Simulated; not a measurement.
Start from Mg2Si (space group Fm-3m, No. 225; a = 6.338 Å).

Method: r2SCAN, no SOC.

Base values:

The gap between the host's bands is 0.45 eV and the gap character is indirect, Γ → X.

Now apply this change: 0.446 electrons added to each cell, a density of 7.0×10^21 cm⁻³, with a uniform compensating background at fixed cell and a 300 K Fermi–Dirac width.

**Question.** Predict the new gap between the host's bands, Fermi level from band edge and gap character.

**Answer.** The gap between the host's bands shrinks by 0.083 eV (0.45 eV → 0.36 eV); the Fermi level relative to the doped band's edge (positive inside the band; to 0.05 eV) comes out as +1.05 eV; the gap character is still indirect, Γ → X.

Charged cell with a jellium background: band edges are those of the host's band count, energies are not comparable with the neutral cell, and many-body gap narrowing is missing. No phonon test of stability was made.
